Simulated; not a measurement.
Take SiO2 in the rutile structure (space group P4_2/mnm, No. 136; a = 4.1852 Å, c = 2.6688 Å) as the base.

Structures relaxed with the program, r2SCAN, PAW, cutoff 500 eV, no spin-orbit coupling.

Base:

Simulated powder pattern, Cu Kα, λ = 1.54184 Å (kinematic, ideal powder, no thermal factors, no anomalous dispersion; the 10 strongest lines at most, above 2 %, up to 2θ = 90°):

```json
[
 {"2θ (°)": "30.20", "I/Imax (%)": "100", "hkl": "(110)"},
 {"2θ (°)": "40.07", "I/Imax (%)": "25", "hkl": "(101)"},
 {"2θ (°)": "45.78", "I/Imax (%)": "41", "hkl": "(111)"},
 {"2θ (°)": "48.65", "I/Imax (%)": "15", "hkl": "(210)"},
 {"2θ (°)": "60.41", "I/Imax (%)": "60", "hkl": "(211)"},
 {"2θ (°)": "62.80", "I/Imax (%)": "20", "hkl": "(220)"},
 {"2θ (°)": "70.58", "I/Imax (%)": "11", "hkl": "(002)"},
 {"2θ (°)": "71.25", "I/Imax (%)": "6.5", "hkl": "(310)"},
 {"2θ (°)": "77.15", "I/Imax (%)": "28", "hkl": "(301)"},
 {"2θ (°)": "78.65", "I/Imax (%)": "11", "hkl": "(112)"}
]
```

After one change:

Simulated powder pattern, Cu Kα, λ = 1.54184 Å (kinematic, ideal powder, no thermal factors, no anomalous dispersion; the 10 strongest lines at most, above 2 %, up to 2θ = 90°):

| 2θ (°) | I/Imax (%) |
|---|---|
| 28.88 | 100 |
| 29.73 | 67 |
| 38.69 | 49 |
| 43.93 | 31 |
| 44.53 | 29 |
| 57.88 | 47 |
| 58.85 | 54 |
| 59.84 | 19 |
| 67.77 | 17 |
| 74.43 | 45 |

**Question.** Which change produced these results? Here x(C) is the fraction of the O atoms replaced by C, in hypothetical ordered cells.
A) x(C) = 0.5, 12 atoms, Pmm2
B) x(C) = 0.375, 12 atoms, Pm
C) x(C) = 0.25, 12 atoms, C2/m
D) x(C) = 0.25, 12 atoms, Cmmm

**Answer.** D, x(C) = 0.25, 12 atoms, Cmmm. Its volume per atom is 8.56 Å³ against 7.79 Å³, and its space group is Cmmm (No. 65).

Each cell is one ordered arrangement of few atoms, which overstates ordering effects compared with a random alloy. No phonon test of stability was made. Spin-polarised in the final run: SiCO; the other runs are not. Under x(C) = 0.5, 12 atoms, Pmm2 the cell changed shape so far that it is another structure.
